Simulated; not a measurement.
A user runs the unnamed code on Cs2CuBrCl3 (I4mm, 7 atoms in the cell) and asks whether the run is sound. The aim is a self-consistent single point with DFT, PBEsol, plane waves, PAW files made with PBE.

Cell that was meant: a = 9.2498 Å, b = 9.2498 Å, c = 9.2498 Å, α = 147.71°, β = 147.71°, γ = 46.31°.

Part of the input:

Unnamed-code input:
```yaml
  spin_polarized: true
scf:
  occupations: { method: gaussian, width: 0.05 }
  convergence: { dr2_threshold: 1.0e+00 eV }
output:
  forces: true
  eigenvalues: true
```

Output (repeated stretches shortened):

```
WARN basis.ecutwfc = 420 eV, the default
   [... lines left out ...]
PAW frozen core: Cl, regenerated for the run's functional, and the local potential with it
Initial density: superposition of atomic densities (chi_scale 0.1, normalization cell, long waves kept (reshape's long-wave potential 0.16 eV rms))
Starting moments: Σ|m| = 1 μB on 1 of 7 sites
Initial wavefunctions: pseudopotential atomic-orbital guess
Eigensolver: davidson
Functional: x = pbesol(κ = 0.804, μ = 0.12345679012345678), c = pbesol(β = 0.046)
SCF iter   1: F=—  HF=-23692.752917 eV  |F-HF|=—  |Δ(HF+E_count)|=         —  Δρ=3.59e-2 (↑3.59e-2 ↓2.83e-2)  dr2=1.61e1  dr2_m=9.74e-2  M=0.903 μB ∫|m|=0.930 μB  β_m=0.30  ethr=3.10e-3  ⟨swp⟩=8.9  Hψ=28888  notcnv=0
all-band conjugate gradients solve this SCF's bands
preconditioner: auto → Kerker (q_TF=auto, 2.218 Å⁻¹)
   [... lines left out ...]
SCF iter   5: F=—  HF=-23688.895580 eV  |F-HF|=—  |Δ(HF+E_count)|=   7.25e-1  Δρ=1.12e-2 (↑3.86e-3 ↓1.12e-2)  dr2=6.09e-1  dr2_m=4.12e-2  M=0.827 μB ∫|m|=0.862 μB  β_m=0.60  ethr=1.54e-3  ⟨swp⟩=13.7  Hψ=57928  notcnv=0
SCF iter   6: F=-23688.673392 eV  HF=-23688.745529 eV  |F-HF|=7.21e-2  |Δ(HF+E_count)|=   1.50e-1  Δρ=2.85e-3 (↑1.96e-3 ↓2.85e-3)  dr2=9.55e-2  dr2_m=9.42e-4  M=0.795 μB ∫|m|=0.839 μB  ethr=9.37e-4  ⟨swp⟩=13.1  Hψ=45628  notcnv=0
SCF 1 converged in 6 iterations: F = -23688.673392 eV  dr2 = 9.55e-2
WARN: F and its Harris–Foulkes estimate disagree by 7.21e-2 eV at the final density (on a DFT+U run the figure also counts the on-site term, by absolute value) …
solved again in the potential of the output density, not every published eigenvalue holds within its bar …
   [... lines left out ...]
WARN: the starting moments were not kept: the SCF closed with an absolute magnetisation of 8.4e-1 μB, where they sum to 1 μB in size (1 site) …
Absolute magnetization: 0.8361 μB (∫|ρ↑−ρ↓|, with the PAW one-centre terms)
Free energy (F): -23688.673392 eV
Fermi energy:    3.434678 eV
   [... lines left out ...]
  atom   7  Cl     0.00000000     0.00000000     0.26031988
--- Stress (GPa, compression-positive) ---
       -1.465859      -0.000000      -0.000000
       -0.000000      -1.465859       0.000000
       -0.000000       0.000000      -1.469183
  P = ⅓ Tr σ = -1.4670 GPa (-14.670 kbar)
  The stress holds the Pulay correction. Without it, at fixed plane waves, as pw.x and ABINIT print it: P = -1.4823 GPa
```

**Question.** Is anything amiss in this input, and did it matter?

**Answer.** The run is not sound. The fault is a convergence threshold that is too loose. A loop that stops early leaves an energy error of second order in the density error, but errors of first order in forces and stress. To fix it, tighten the threshold. The run converged in 6 iterations without an error; against the sound input the free energy goes up by 8.0 meV/atom, the pressure hardly changes (-1.48 to -1.47 GPa, with the unnamed code's estimate of the error from incomplete SCF convergence included, here up to 0.72 GPa in a component), though the stress along z goes from -1.65 to -1.47 GPa. The largest force goes from 0.275 to 0.260 eV/Å, which hides the real damage: the forces on both Cs atoms change sign (on the first, from -0.046 to 0.096 eV/Å along z). The size of the net moment moves little (0.12 to 0.11 μB/atom).

An input that runs soundly differs in these lines (not the only fix; some lines may just follow from the change or write a value another way):
```diff
-  convergence: { dr2_threshold: 1.0e+00 eV }
```

With that input, the run converged in 17 iterations: free energy E − TS (on the zero of these files) -23688.7291 eV; Fermi level (on the code's own zero) 3.40 eV; pressure -1.48 GPa; largest force (vector length) 0.275 eV/Å; size of the cell's spin moment 0.81 μB (DFT, PBEsol, plane waves, PAW files made with PBE).

On the sound input: the starting cell comes from a database of computed structures (which also holds hypothetical and non-ambient phases and stackings), without a prior relaxation at this level. With one magnetic atom in the cell only a parallel order is possible. The unnamed code's pressure includes its estimate of the finite-basis (Pulay) stress.
